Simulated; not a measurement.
Starting geometry of a relaxation of a model of amorphous In9Ga9Zn9O37Ba, as a machine-learned potential (CHGNet) left it. It is a model cell: composition and starting density were chosen by hand, and all elements were melted together.

```xyz
65
Lattice="9.4179 0.0000 0.0000 0.0000 9.4179 0.0000 0.0000 0.0000 9.4179" Properties=species:S:1:pos:R:3 pbc="T T T"
In     1.9183     1.7140     3.5782
In     6.1093     7.8277     6.2735
In     4.6239     2.2853     8.8811
In     2.9742     8.0044     1.0140
In     8.5438     1.9667     7.7454
In     1.9922     5.1729     3.5644
In     9.0349     8.1862     8.2978
In     5.7016     4.3462     6.1658
In     2.7998     6.5639     7.3223
Ga     8.9726     8.8182     2.1524
Ga     9.2864     0.2141     5.0792
Ga     5.9991     6.4011     9.2687
Ga     4.8144     3.0984     3.0976
Ga     5.3535     9.2076     2.9429
Ga     9.2119     6.6254     4.9383
Ga     1.5248     1.3669     0.5627
Ga     2.2920     3.6668     6.9427
Ga     8.5126     5.0831     7.7638
Zn     2.3992     0.3821     7.2201
Zn     2.9930     8.1490     4.7560
Zn     1.3346     4.4946     0.2731
Zn     3.8459     4.8559     0.9810
Zn     9.0892     3.4819     4.8687
Zn     5.4305     1.4812     5.3650
Zn     8.4081     5.8688     1.7196
Zn     6.4505     0.0280     0.2361
Zn     5.4023     6.2245     3.3224
O      4.0189     4.7644     3.1751
O      3.0371     3.7396     8.8943
O      6.5366     5.1404     8.0218
O      1.7380     8.0928     8.3298
O      3.6296     4.9190     6.3600
O      9.0555     5.2203     3.6400
O      1.0981     5.0829     7.6220
O      6.2005     3.1374     4.3431
O      1.7166     3.4920     4.8638
O      5.1738     3.2612     1.2915
O      1.7744     0.2346     5.2216
O      6.7007     1.7735     8.8271
O      4.6559     2.4696     6.7564
O      3.0434     0.8459     9.0832
O      8.7736     4.5580     0.1939
O      8.0908     3.6605     6.5175
O      2.0631     5.9291     1.5676
O      8.5266     6.7223     6.6751
O      9.1299     1.7077     3.9841
O      4.0821     1.4204     3.5095
O      7.2221     0.1433     2.1098
O      3.9770     8.2220     6.5092
O      6.7137     7.9546     8.3842
O      6.4383     6.0670     1.6314
O      1.4425     2.8096     1.7380
O      6.2318     6.1267     5.0839
O      6.0929     9.2744     4.7076
O      9.2429     0.8121     0.0051
O      1.6815     6.6517     5.0764
O      4.0653     7.7490     3.2095
O      8.4081     0.1199     6.6813
O      4.7880     9.1366     1.1696
O      8.8954     8.1839     3.9588
O      4.1246     6.5396     9.2256
O      1.2638     2.1228     7.3228
O      8.9786     7.5014     0.8856
O      1.4689     9.4057     2.0525
Ba     7.7912     2.7285     1.8161
```

All values below come from PBE, scalar-relativistic without spin-orbit coupling (plane waves to 420 eV, PAW). Sampling: the zone centre alone; Fermi-Dirac width 0.02 eV; no spin polarisation. The cell may change its shape at fixed volume.

Bonds are counted up to In-In 3.12 Å, In-Ga 2.90 Å, In-Zn 2.90 Å, In-O 2.66 Å, In-Ba 3.93 Å, Ga-Ga 2.68 Å, Ga-Zn 2.68 Å, Ga-O 2.44 Å, Ga-Ba 3.71 Å, Zn-Zn 2.68 Å, Zn-O 2.46 Å, Zn-Ba 3.71 Å, O-O 1.58 Å, O-Ba 3.37 Å, Ba-Ba 4.73 Å. Two cations that share two anions don't count as bonded, nor two that share one unless they lie closer than In-In 3.04 Å, In-Ga 2.82 Å, In-Zn 2.82 Å, In-Ba 3.82 Å, Ga-Ga 2.61 Å, Ga-Zn 2.61 Å, Ga-Ba 3.61 Å, Zn-Zn 2.61 Å, Zn-Ba 3.61 Å, Ba-Ba 4.60 Å.

### Question
What does the relaxation do?

### Answer
The energy falls by 20 meV/atom in 21 steps, and the largest force component goes from 0.34 to 0.018 eV/Å. Self-consistency was reached. Stress components of up to 0.1 GPa stay. Mean coordination at one set of cut-offs (metal atoms count anions alone where O, N, F or Cl are present): In 5.56 to 5.56, Ga 4.33 to 4.44, Zn 4.33 to 4.33, O 3.70 to 3.70, Ba 9.00 to 8.00.

### Question
Which 6 atoms move most, and how (Å, apart from the cell's own change and a common shift)?

### Answer

```
atom     dx     dy     dz
----  -----  -----  -----
O53    0.33   0.31   0.00
O47   -0.05   0.39   0.01
Ba65   0.16  -0.33  -0.10
In4   -0.19  -0.29   0.11
O40   -0.16   0.31  -0.10
O54   -0.16   0.31   0.00
```
